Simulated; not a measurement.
A structure of Mo 2H with hex-I1-pair stacking, 12 layers (in a parent form that need not be the stable one) off equilibrium:

```
CELL_PARAMETERS angstrom
      2.75912     0.00000     0.00000
     -1.37956     2.38947     0.00000
      0.00000     0.00000    29.33905
ATOMIC_POSITIONS crystal
  Mo 0.00000 0.00000 0.00000
  Mo 0.33333 0.66667 0.08333
  Mo 0.00000 0.00000 0.16667
  Mo 0.33333 0.66667 0.25000
  Mo 0.00000 0.00000 0.33333
  Mo 0.33333 0.66667 0.41667
  Mo 0.00000 0.00000 0.50000
  Mo 0.66667 0.33333 0.58333
  Mo 0.00000 0.00000 0.66667
  Mo 0.66667 0.33333 0.75000
  Mo 0.00000 0.00000 0.83333
  Mo 0.66667 0.33333 0.91667
```

All values below come from PBE (plane waves to 420 eV, PAW). Spin–orbit coupling is left out; the runs are not spin-polarised. Its k-point mesh 27×27×4, Fermi–Dirac width 0.1 eV.

What forces act on the atoms (eV/Å, in the order given), and what is the pressure?


| atom | Fx | Fy | Fz |
|---|---|---|---|
| Mo1 | 0.000 | 0.000 | 0.000 |
| Mo2 | 0.000 | 0.000 | -0.087 |
| Mo3 | 0.000 | 0.000 | 0.009 |
| Mo4 | 0.000 | 0.000 | 0.000 |
| Mo5 | 0.000 | 0.000 | -0.009 |
| Mo6 | 0.000 | 0.000 | 0.087 |
| Mo7 | 0.000 | 0.000 | 0.000 |
| Mo8 | 0.000 | 0.000 | -0.087 |
| Mo9 | 0.000 | 0.000 | 0.009 |
| Mo10 | 0.000 | 0.000 | 0.000 |
| Mo11 | 0.000 | 0.000 | -0.009 |
| Mo12 | 0.000 | 0.000 | 0.087 |

Pressure: -0.01 GPa.
